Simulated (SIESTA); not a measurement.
Worked example: relaxation of the atoms of CaO (rock salt, lowered to I4mm by one displaced atom, 2 atoms in the cell) in SIESTA.

Method: GGA PBE, numerical atomic orbitals DZP, PseudoDojo PBE standard norm-conserving potentials (rewritten from UPF to PSML) (SIESTA).

The change in words: one atom moved by 0.15 angstrom; MD.TypeOfRun: default → CG; MD.Steps: default → 40; MD.MaxForceTol: default → 0.2 eV/Ang. Reference geometry:
```
CaO
1.0
    0.00000     2.41222     2.41222
    2.41222     0.00000     2.41222
    2.41222     2.41222     0.00000
Ca O
1 1
Direct
  0.00000   0.00000   0.00000
  0.50000   0.50000   0.50000
```

Reference input (self-consistent single point, DFT, GGA PBE, numerical atomic orbitals DZP, PseudoDojo PBE standard norm-conserving potentials (rewritten from UPF to PSML)): XC.functional = GGA; XC.authors = PBE; potentials = PseudoDojo PBE standard; PAO.BasisSize = DZP; PAO.EnergyShift = 0.005 Ry; MeshCutoff = 300 Ry; kgrid.MonkhorstPack = 8 8 8; OccupationFunction = FD; ElectronicTemperature = 20 meV; MaxSCFIterations = 150; SCF.Mixer.Method = Pulay; SCF.Mixer.Weight = 0.25. This run's input differs from it in these lines:

```diff
@@ -18,3 +18,3 @@
 %block AtomicCoordinatesAndAtomicSpecies
-     0.000000000    0.000000000    0.000000000  1
+     0.000000000    0.000000000    0.283461144  1
      4.558425704    4.558425704    4.558425704  2
@@ -41,2 +41,5 @@
 Diag.ParallelOverK           true
+MD.TypeOfRun                 CG
+MD.Steps                     40
+MD.MaxForceTol               0.2 eV/Ang
 WriteForces                  true
```

Output (repeated stretches shortened):

```
        iscf     Eharris(eV)        E_KS(eV)     FreeEng(eV)     dDmax    Ef(eV) dHmax(eV)
   scf:    1    -1486.133911    -1501.765612    -1501.765612  1.441619 -9.692246 11.729671
   scf:    2    -1506.585543    -1504.699353    -1504.699353  0.469786 -6.017284  3.435457
   scf:    3    -1505.052812    -1504.984658    -1504.984658  0.194134 -6.611397  0.482799
   scf:    4    -1504.974713    -1504.985309    -1504.985309  0.059429 -6.993705  0.517271
   scf:    5    -1504.975402    -1504.987195    -1504.987195  0.050627 -7.024985  0.399626
   scf:    6    -1504.992736    -1504.991388    -1504.991388  0.025868 -7.002394  0.003359
   scf:    7    -1504.991386    -1504.991387    -1504.991387  0.001095 -6.991847  0.009483
   scf:    8    -1504.991390    -1504.991389    -1504.991389  0.000779 -6.999359  0.000306
   scf:    9    -1504.991389    -1504.991389    -1504.991389  0.000013 -6.999428  0.000100
   scf:   10    -1504.991389    -1504.991389    -1504.991389  0.000007 -6.999399  0.000001
SCF Convergence by DM+H criterion
max |DM_out - DM_in|         :     0.0000072780
max |H_out - H_in|      (eV) :     0.0000012258
SCF cycle converged after 10 iterations

Using DM_out to compute the final energy and forces

siesta: E_KS(eV) =            -1504.9914

siesta: E_KS - E_eggbox =     -1504.9914

siesta: Atomic forces (eV/Ang):
     1    0.000110    0.000110   -1.147862
     2   -0.000116   -0.000116    1.144003
   Tot   -0.000006   -0.000006   -0.003859
   Max    1.147862
   Res    0.661605    sqrt( Sum f_i^2 / 3N )
   Max    1.147862    constrained

Stress tensor Voigt[x,y,z,yz,xz,xy] (kbar):      -78.78      -78.78     -139.27       -0.08       -0.08       -0.09
(Free)E + p*V (eV/cell)    -1503.2578
Target enthalpy (eV/cell)    -1504.9914

                        Begin CG opt. move =      1

   [... lines left out ...]
outcell: Cell volume (Ang**3)        :     28.0723
        iscf     Eharris(eV)        E_KS(eV)     FreeEng(eV)     dDmax    Ef(eV) dHmax(eV)
siesta: FreeEng =     -1505.073428
   [... lines left out ...]
siesta:    -0.052581   -0.000054   -0.000055
siesta:    -0.000054   -0.052581   -0.000055
siesta:    -0.000055   -0.000055   -0.052612

siesta: Cell volume =         28.072303 Ang**3

siesta: Pressure (static):
siesta:                Solid            Molecule  Units
siesta:           0.00057279          0.00057186  Ry/Bohr**3
siesta:           0.05259144          0.05250531  eV/Ang**3
siesta:          84.26077300         84.12277688  kBar
```

The run converged. 

Summary of the result:
| Property | Result |
|---|---|
| Free energy E − TS | -1505.0734 eV |
| Top of the valence band (on the code's own zero) | -8.62 eV |
| Gap on the k-point mesh | 3.86 eV |
| Pressure | 8.43 GPa |
| Largest force (vector length) | 0.004 eV/Å |
| Relaxation steps | 2 |

The starting cell has typed, rounded lattice constants, without a prior relaxation at this level. Its lattice was rescaled by up to half a per cent. For this run, on top of that: one atom moved by 0.15 angstrom. Values carry the incompleteness of an atom-centred basis. The basis of the alkali or alkaline-earth atoms may lack their empty d shell, which can raise the gap. The cell was held fixed, and most of the pressure comes from the small basis, not from a compressed lattice.
